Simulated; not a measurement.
**PbTe, pressure series**

Take PbTe in the rock salt structure (space group Fm-3m, No. 225; a = 6.442 Å) as the base.

Cell and atoms are relaxed at each pressure.

All numbers come from PBEsol, PAW, 420 eV (no spin-orbit coupling).

Before the change:

* **Band gap**: 0.65 eV

The aim is a band gap between 0.18 eV and 0.26 eV. Which of these changes reaches it?
A) pressure 10 GPa
B) pressure 3 GPa
C) pressure −2 GPa

A, pressure 10 GPa. It gives 0.22 eV; pressure −2 GPa gives 0.75 eV; pressure 3 GPa gives 0.51 eV. Changes not listed may reach it too

Spin-orbit coupling, missing from the scalar runs, can matter with Pb and Te. Load acts through the strain it causes; cell and atoms are relaxed under it. Stability against distortions to lower symmetry was not tested. No other phases were tried; the real material may already have changed phase under such loads. Whether a small gap is open or closed can change with the level of theory.
